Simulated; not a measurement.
Cell of GaS on GaS (facing atoms over hollows or bridges), atoms relaxed in a fixed cell:

```
CELL_PARAMETERS angstrom
      3.59134     0.00000     0.00000
     -1.79567     3.11019     0.00000
      0.00000     0.00000    30.38000
ATOMIC_POSITIONS crystal
  S  0.66667 0.33333 0.29726
  Ga 0.33333 0.66667 0.33321
  Ga 0.33333 0.66667 0.41381
  S  0.66667 0.33333 0.44961
  S  0.00000 0.00000 0.55039
  Ga 0.33333 0.66667 0.58619
  Ga 0.33333 0.66667 0.66679
  S  0.00000 0.00000 0.70274
```

Method: PBE+D3(BJ) (plane waves to 420 eV, PAW). Scalar-relativistic, without spin–orbit coupling. Its k-point mesh 9×9×1, Fermi–Dirac width 0.01 eV. A dipole correction is on.

Q: Give the plane-averaged electrostatic potential energy of an electron along the normal (the smooth PAW potential), about its mean over the cell, from 5 Å under the lowest atom to 5 Å over the highest.

A: 
```
z (Å) | V (eV)
    4.079 | ############################## 4.04
    4.360 | ############################## 4.04
    4.641 | ############################## 4.04
    4.782 | ############################## 4.04
    5.063 | ############################## 4.04
    5.345 | ############################## 4.04
    5.626 | ############################## 4.04
    5.767 | ############################## 4.04
    6.048 | ############################## 4.03
    6.329 | ############################## 4.03
    6.610 | ############################## 4.02
    6.892 | ############################## 3.98
    7.032 | ############################## 3.95
    7.314 | ############################## 3.84
    7.595 | ############################# 3.56
    7.876 | ########################### 2.88
    8.017 | ########################## 2.25
    8.298 | #################### -0.36
    8.580 | ########### -4.52
    8.861 | ##### -7.17
    9.142 | ## -8.64
    9.283 | # -9.34
    9.564 |  -9.51
    9.845 | #### -7.82
   10.127 | ###### -6.87
   10.267 | ####### -6.41
   10.549 | ########## -4.93
   10.830 | ################ -2.44
   11.111 | ##################### -0.03
   11.252 | ###################### 0.47
   11.533 | ###################### 0.20
   11.814 | ################# -1.94
   12.096 | ########### -4.58
   12.377 | ####### -6.24
   12.518 | ###### -6.75
   12.799 | #### -7.66
   13.080 | # -9.35
   13.362 |  -9.62
   13.502 | # -8.94
   13.784 | ##### -7.50
   14.065 | ########## -5.14
   14.346 | ################### -1.07
   14.627 | ######################### 1.88
   14.768 | ########################### 2.58
   15.049 | ############################ 3.22
   15.331 | ############################ 3.22
   15.612 | ########################### 2.58
   15.753 | ######################### 1.88
   16.034 | ################### -1.07
   16.315 | ########## -5.14
   16.596 | ##### -7.50
   16.878 | # -8.94
   17.018 |  -9.62
   17.300 | # -9.35
   17.581 | #### -7.66
   17.862 | ###### -6.75
   18.003 | ####### -6.24
   18.284 | ########### -4.58
   18.566 | ################# -1.94
   18.847 | ###################### 0.20
   19.128 | ###################### 0.47
   19.269 | ##################### -0.03
   19.550 | ################ -2.44
   19.831 | ########## -4.93
   20.113 | ####### -6.41
   20.253 | ###### -6.87
   20.535 | #### -7.82
   20.816 |  -9.51
   21.097 | # -9.34
   21.238 | ## -8.64
   21.519 | ##### -7.17
   21.800 | ########### -4.52
   22.082 | #################### -0.36
   22.363 | ########################## 2.25
   22.504 | ########################### 2.88
   22.785 | ############################# 3.56
   23.066 | ############################## 3.84
   23.348 | ############################## 3.95
   23.488 | ############################## 3.98
   23.770 | ############################## 4.02
   24.051 | ############################## 4.03
   24.332 | ############################## 4.03
   24.613 | ############################## 4.04
   24.754 | ############################## 4.04
   25.035 | ############################## 4.04
   25.317 | ############################## 4.04
   25.598 | ############################## 4.04
   25.739 | ############################## 4.04
   26.020 | ############################## 4.04
   26.301 | ############################## 4.04
```
